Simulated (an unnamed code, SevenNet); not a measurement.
For Cu₂ZnSnSe₄ (I-42m, No. 121), the machine-learned potential SevenNet-l3i5 (trained on PBE and PBE+U data) gives:

```
Quantity              Result
------------------  --------
lattice constant a   5.758 Å
c axis length       11.535 Å
```

### Question
What does PBEsol (unnamed code, PAW) give for the same quantities?

### Answer

- lattice constant a: 5.661 Å (shrinks by 1.7 %)
- lattice parameter c: 11.310 Å (decreases by 2.0 %)

Changes are worked out from the printed values.

Unless a cell is named, each level is at its own relaxed cell (SevenNet-l3i5 23.90, PBEsol 22.65 Å³/atom).

The unnamed code's density-functional and Hartree–Fock values are scalar-relativistic unless marked +SOC, with PAW data made under PBE.
